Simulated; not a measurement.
Fluorite SrF₂, treated with G0W0@HSE06 (unnamed code hard PAW, contour deformation).

The cell has the measured lattice parameters. Conventional cell: a = 5.7996 Å, b = 5.7996 Å, c = 5.7996 Å, α = 90.00°, β = 90.00°, γ = 90.00°.

The quasiparticle gap at Γ at a fixed k mesh 2×2×2:

```tsv
response cutoff	value (eV)
250 eV, 804 empty bands	11.415
300 eV, 1057 empty bands	11.493
400 eV, 1628 empty bands	11.587
500 eV, 2275 empty bands	11.639
```

Problem. Taking the value to converge with the response cutoff E as E^(−3/2), extrapolate from the last two rows.

Solution. With y = y∞ + c/w and weights w = 8000 and 11180 for the last two rows, y∞ = (w2 y2 − w1 y1)/(w2 − w1) = (11180 × 11.639 − 8000 × 11.587)/3180 = 11.770 eV, which lies 0.131 beyond the last row. Successive pairs of rows give 11.741, 11.761, 11.770. The limit also hangs on the law assumed, so its last digits aren't firm.

The number of empty bands grows along with the cutoff, so this is the limit in both together. The k mesh stays at 2×2×2 and is not extrapolated.

At the last cutoff the smallest gap on this mesh is 11.52 eV, with an edge away from Γ.

Spin–orbit coupling is not included.

Note: GW on a hybrid start was not checked against another program.
